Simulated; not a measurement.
**A F vacancy (middle of the slab) in a 3x3 cell of the 1x1 (100) surface of rock-salt LiF (cut with top plane F + Li)**

Computed with HSE06, at the PBE geometry and the start's symmetry (plane waves to 420 eV, PAW).

Model: 71-atom slab, 6.1 Å thick at the start (thin: gaps and levels are the slab's own), 2x2x1 mesh, Fermi-Dirac 0.01 eV, dipole correction, single point; on the structure that PBE left under its start's symmetry; spin-polarised from one start with parallel moments (other orders not tried), ending with about 1.0 μB a cell; orders that need a larger cell were not tried, no spin-orbit, no U. The program's check for a lower electronic state was not made.

The formation energy against ½ F2(g) at the same level is 7.21 eV. The gap of the slab on its k-mesh is 1.82 eV and the highest filled level below the top vacuum level is 2.40 eV. The change of the step from the bottom to the top vacuum level, against the clean slab comes out as -0.020 eV and the magnetic moment of the cell comes out as 1.00 μB.
